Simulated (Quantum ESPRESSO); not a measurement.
A self-consistent single point of ZnSO5 (C2/c, 14 atoms in the cell) with Quantum ESPRESSO.

Method: PBEsol, GBRV 1.5 ultrasoft (PBESOL) pseudopotentials (plane waves; Quantum ESPRESSO).

```
ZnSO5
1.0
    3.43900    -3.88911     0.00000
    3.43900     3.88911     0.00000
   -3.38117     0.00000     6.51509
Zn S O
2 2 10
Direct
  0.00000   0.00000   0.00000
  0.00000   0.00000   0.50000
  0.65952   0.34048   0.75000
  0.34048   0.65952   0.25000
  0.10473   0.89527   0.75000
  0.89527   0.10473   0.25000
  0.86657   0.33221   0.65074
  0.13343   0.66779   0.34926
  0.66779   0.13343   0.84926
  0.33221   0.86657   0.15074
  0.72238   0.62082   0.90032
  0.27762   0.37918   0.09968
  0.37918   0.27762   0.59968
  0.62082   0.72238   0.40032
```

Reference input (self-consistent single point, DFT, PBEsol, plane waves, GBRV 1.5 ultrasoft (PBESOL) pseudopotentials): ecutwfc = 50 Ry; ecutrho = 250 Ry; occupations = smearing; smearing = gauss; degauss = 0.019992 Ry; potentials = {Zn: zn_pbesol_v1.uspp.F.UPF, S: s_pbesol_v1.4.uspp.F.UPF, O: o_pbesol_v1.2.uspp.F.UPF}; K_POINTS = automatic 6 6 4 0 0 0; conv_thr = 1e-11 Ry; mixing_beta = 0.5. This run's input differs from it in these lines:

```diff
@@ -16,3 +16,3 @@
     smearing = 'gauss'
-    degauss = 0.019992
+    degauss = 0.0036749
 /
```

The program printed (abridged):

```
     Self-consistent Calculation

     iteration #  1     ecut=    50.00 Ry     beta= 0.50

     total energy              =   -1289.44176958 Ry
     estimated scf accuracy    <       5.37571926 Ry

     iteration #  2     ecut=    50.00 Ry     beta= 0.50

     total energy              =   -1291.62997152 Ry
     estimated scf accuracy    <       5.51869720 Ry

     iteration #  3     ecut=    50.00 Ry     beta= 0.50

     total energy              =   -1291.95547729 Ry
     estimated scf accuracy    <       3.48650862 Ry

   [... 12 blocks of this kind left out ...]

     iteration # 16     ecut=    50.00 Ry     beta= 0.50

     total energy              =   -1292.15129967 Ry
     estimated scf accuracy    <          4.0E-11 Ry

     iteration # 17     ecut=    50.00 Ry     beta= 0.50
     End of self-consistent calculation

     the Fermi energy is     3.1305 ev

!    total energy              =   -1292.15129967 Ry
     estimated scf accuracy    <          5.1E-12 Ry
     smearing contrib. (-TS)   =      -0.00255256 Ry
     internal energy E=F+TS    =   -1292.14874711 Ry

     convergence has been achieved in  17 iterations

     Forces acting on atoms (cartesian axes, Ry/au):

     atom    1 type  1   force =     0.00000000    0.00000000   -0.00000000
     atom    2 type  1   force =    -0.00000000    0.00000000    0.00000000
     atom    3 type  2   force =     0.00000000    0.01094193    0.00000000
     atom    4 type  2   force =     0.00000000   -0.01094193    0.00000000
     atom    5 type  3   force =     0.00000000    0.02585626    0.00000000
   [... lines left out ...]

     Total force =     0.150415     Total SCF correction =     0.000003

          total   stress  (Ry/bohr**3)                   (kbar)     P=       13.92
   0.00015289  -0.00000000   0.00014549           22.49       -0.00       21.40
  -0.00000000   0.00019089  -0.00000000           -0.00       28.08       -0.00
   0.00014549  -0.00000000  -0.00005980           21.40       -0.00       -8.80

   JOB DONE.
```

The run converged in 17 iterations. Against the reference run the free energy rises by 23.9 meV/atom, the pressure goes from 1.83 to 1.39 GPa and the largest force goes from 1.388 to 1.480 eV/Å.

The starting cell comes from a database of computed structures (which also holds hypothetical and non-ambient phases and stackings), without a prior relaxation at this level. Its lattice was rescaled by a random factor within 2.5 % of one. Forces in this geometry exceed 1 eV/Å. The run gives no clean gap (levels at the Fermi energy touch, overlap or are partly filled at this smearing), which alone does not show that the compound is a metal. The run is not spin-polarised. The structure is that of kieserite-type ZnSO4·H2O without its hydrogen, which leaves holes in the O 2p states; these may carry magnetic moments, so a spin-polarised state may lie lower.

Cost on one core of a shared machine: roughly 9 min.
